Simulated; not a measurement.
A junction of CdS and CdSe (zinc blende or diamond type) with the (001) plane, the lattice of CdSe, plain interfaces has a valence offset of +0.23 eV and a conduction offset of -0.16 eV (CdSe less CdS; cell of 6/6 layers).

Plane-wave PAW runs of the program at 420 eV without spin–orbit coupling: superlattices relaxed at PBE give the line-up of the potential, and HSE06 the edges of the strained bulks, on coarser meshes and at the points of PBE's edges. Conduction edges are the lowest valleys, and lattices are PBE's, which mostly lie over measured ones. Materials are held in the type named, stable or not, and perovskites are cubic and untilted by symmetry.

The pair is picked from cases where an offset moves by 0.05 eV or more; larger jumps than 0.2 eV per 1 % of strain, or 0.6 eV, are left out as doubtful line-ups.

Problem. How do they change on going to the lattice of CdS, all else kept?

Solution. The valence offset moves by +0.32 eV to +0.55 eV, and the conduction offset stays within 0.05 eV, at -0.16 eV.
